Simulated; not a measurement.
Unnamed-code run on Fe2Si (I4mm, 3 atoms in the cell): self-consistent single point.

Method of the run: PBEsol, default PAW files made with PBE (plane waves; the unnamed code).

The change in words: lattice scaled by 0.98; basis.ecutwfc: 420 eV → 840 eV. Reference geometry:
```
Fe2Si
1.0
   -1.34344     1.34344     4.43921
    1.34344    -1.34344     4.43921
    1.34344     1.34344    -4.43921
Fe Si
2 1
Direct
  0.34526   0.34526   0.00000
  0.66037   0.66037   0.00000
  0.00000   0.00000   0.00000
```
Moments meant for the start (each program seeds them in its own way; μB, in the order of the atoms Fe Fe Si): 4.0 4.0 0.0.

Reference input (self-consistent single point, DFT, PBEsol, plane waves, default PAW files made with PBE): basis.ecutwfc = 420 eV; kpoints.mp_grid.grid = 8 8 8; hamiltonian.xc = pbesol; hamiltonian.pseudopotentials = {kind: paw} (the program's default PAW files); magnetization.spin_polarized = true; scf.occupations.method = gaussian; scf.occupations.width = 0.1 eV. This run's input differs from it in these lines:

Unnamed-code input:
```diff
@@ -3,5 +3,5 @@
   lattice:
-    - [-1.34344300, 1.34344300, 4.43921200]
-    - [1.34344300, -1.34344300, 4.43921200]
-    - [1.34344300, 1.34344300, -4.43921200]
+    - [-1.31657400, 1.31657400, 4.35042800]
+    - [1.31657400, -1.31657400, 4.35042800]
+    - [1.31657400, 1.31657400, -4.35042800]
   atoms:
@@ -11,3 +11,3 @@
 basis:
-  ecutwfc: 420.0
+  ecutwfc: 840.0
 kpoints:
```

Output, abridged:

```
SCF iter   1: F=—  HF=-9522.640607 eV  |F-HF|=—  |Δ(HF+E_count)|=         —  Δρ=3.46e-1 (↑3.46e-1 ↓1.89e-1)  dr2=6.42e0  dr2_m=1.94e1  M=2.140 μB ∫|m|=2.372 μB  β_m=0.30  ethr=3.10e-3  ⟨swp⟩=5.1  Hψ=12747  notcnv=0
Mixer restart at iter 1: flushing history
all-band conjugate gradients solve this SCF's bands
preconditioner: auto → Kerker (q_TF=auto, 2.810 Å⁻¹)
spin=Collinear: Kerker preconditioning applied to the charge; magnetization (m = ρ↑ − ρ↓) channel mixes plain (no charge-response kernel on spin).
   [... lines left out ...]
SCF iter  13: F=—  HF=-9520.237123 eV  |F-HF|=—  |Δ(HF+E_count)|=   1.18e-8  Δρ=1.40e-5 (↑7.31e-6 ↓1.40e-5)  dr2=1.50e-7  dr2_m=3.80e-9  M=2.186 μB ∫|m|=2.417 μB  β_m=0.99  ethr=2.39e-10  ⟨swp⟩=1.5  Hψ=3500  notcnv=0  defer=289
SCF iter  14: F=-9520.237123 eV  HF=-9520.237123 eV  |F-HF|=1.06e-8  |Δ(HF+E_count)|=   5.64e-9  Δρ=3.46e-6 (↑2.18e-6 ↓3.46e-6)  dr2=1.10e-8  dr2_m=1.38e-10  M=2.186 μB ∫|m|=2.417 μB  ethr=2.39e-10  ⟨swp⟩=7.1  Hψ=12736  notcnv=0
SCF 1 converged in 14 iterations: F = -9520.237123 eV  dr2 = 1.10e-8
Magnetization: 2.1858 μB (19.0929 up, 16.9071 down)
Absolute magnetization: 2.4172 μB (∫|ρ↑−ρ↓|, with the PAW one-centre terms)
Spin contamination: 0.0266 ħ² per cell (⟨S²⟩ above its minimum at these occupations)
Per-site moments (μB) at R_I (Å): [(1.0709651447235868, 0.9477990468036585), (1.1896705384046813, 0.9597832910231301), (-0.042767448086126335, 0.9477990468036585)]
Free energy (F): -9520.237123 eV
Internal energy: -9520.226149 eV  (E = F + TS)
E sigma→0 (E₀):  -9520.231636 eV
Entropy (-TS):   -0.010974 eV (-3.658 meV/atom)
Fermi energy:    19.485505 eV
--- Forces (eV/Å), atoms counted from 1 ---
  atom   1  Fe     0.00000000    -0.00000000    -0.87677666
  atom   2  Fe    -0.00000000    -0.00000000     0.61625663
  atom   3  Si    -0.00000000     0.00000000     0.26050663
--- Stress (GPa, compression-positive) ---
       10.216182       0.000000      -0.000000
        0.000000      10.216182       0.000000
       -0.000000      -0.000000       8.800580
  P = ⅓ Tr σ = 9.7443 GPa (97.443 kbar)
  The stress holds the Pulay correction. Without it, at fixed plane waves, as pw.x and ABINIT print it: P = 9.7418 GPa
```

The run converged in 14 iterations. Against the reference run the free energy rises by 4.0 meV/atom, the pressure goes from -5.82 to 9.74 GPa, the largest force goes from 0.654 to 0.877 eV/Å and the size of the net moment goes from 0.78 to 0.73 μB/atom.

The starting cell comes from a database of computed structures (which also holds hypothetical and non-ambient phases and stackings), without a prior relaxation at this level. Its lattice was rescaled by up to half a per cent. One atom was moved a little off its site on purpose. For this run, on top of that: lattice scaled by 0.98. The magnetic order is the one reached from the typed start; others were not searched systematically. The unnamed code's pressure includes its estimate of the finite-basis (Pulay) stress.
